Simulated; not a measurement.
**Al2O3 with two functionals, Al → In**

Base system: Al2O3 in the corundum structure (space group R-3c, No. 167; a = 4.809 Å, c = 13.124 Å (hexagonal axes)).

(Cell as relaxed with PBE.)

Levels (PAW): PBE (420 eV, without spin-orbit coupling); PBEsol (420 eV, no SOC).

Each level relaxes its own structure.

```
base                        PBE      PBEsol
-------------------  ----------  ----------
volume per atom         8.76 Å³     8.56 Å³
lattice parameter a  9.087 bohr  9.021 bohr
band gap                5.85 eV     6.03 eV
```

One thing is altered: every Al is replaced by In, then cell and atoms are relaxed.

```csv
quantity,PBE,PBEsol
electron mass,0.14 mₑ (at Γ),(withheld)
lattice parameter a,10.536 bohr,(withheld)
band gap,0.96 eV,(withheld)
```

What does PBEsol give?


- electron mass, PBEsol: 0.15 mₑ (at Γ)
- lattice parameter a, PBEsol: 10.417 bohr
- band gap, PBEsol: 1.11 eV

PBE's lattice parameter a lies 0.119 bohr above PBEsol's (1.1 %); PBE's band gap lies 0.15 eV below PBEsol's. Neither level is exact; PBEsol is the comparison here, not a measurement.

Masses are band curvatures over ±0.01 Å⁻¹ around the edge. Stability against distortions was not tested.
